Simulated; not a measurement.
**WC: response to strain**

Take WC (space group P-6m2, No. 187; relaxed with 0.1 eV smearing) as the base.

```
CELL_PARAMETERS angstrom
      2.92257     0.00000     0.00000
     -1.46128     2.53102     0.00000
      0.00000     0.00000     2.84637
ATOMIC_POSITIONS crystal
  W  0.00000 0.00000 0.00000
  C  0.66667 0.33333 0.50000
```

Cartesian axes are those of the cell as printed.

Strains are applied to the cell and any free atomic positions relax; under biaxial strain the out-of-plane vector relaxes too; under stress the whole cell relaxes.

All numbers come from PBE, PAW, 420 eV (scalar-relativistic without spin-orbit coupling), earlier PAW set.

Notes on the quantities. pressure: mean of the normal stresses, compression positive.

| variant | pressure | space group | volume per atom |
|---|---|---|---|
| base | 0.0 GPa | P-6m2 (No. 187) | 10.53 Å³ |
| biaxial strain −2.07 %, plane normal [001], relaxed out of plane | 13.1 GPa | P-6m2 (No. 187) | 10.18 Å³ |
| biaxial strain −1.50 %, plane normal [001], relaxed out of plane | (withheld) | P-6m2 (No. 187) | 10.27 Å³ |
| biaxial strain +0.18 %, plane normal [001], relaxed out of plane | -1.0 GPa | P-6m2 (No. 187) | 10.56 Å³ |
| biaxial strain +2.36 %, plane normal [001], relaxed out of plane | -12.3 GPa | P-6m2 (No. 187) | 10.94 Å³ |
| isotropic strain −3.67 % | 54.9 GPa | P-6m2 (No. 187) | 9.41 Å³ |
| isotropic strain −0.89 % | 11.0 GPa | P-6m2 (No. 187) | 10.25 Å³ |
| isotropic strain +1.75 % | (withheld) | P-6m2 (No. 187) | 11.09 Å³ |
| uniaxial strain ε_yy = −2.01 % | (withheld) | Amm2 (No. 38) | 10.32 Å³ |
| uniaxial stress, 5 GPa tension along x | – | Amm2 (No. 38) | 10.58 Å³ |

Some entries are withheld; estimate them.


- biaxial strain −1.50 %, plane normal [001], relaxed out of plane, pressure: 9.2 GPa
- isotropic strain +1.75 %, pressure: -18.0 GPa
- uniaxial strain ε_yy = −2.01 %, pressure: 7.8 GPa

Stability under load was not tested beyond the relaxation. All final runs are without spin polarisation.
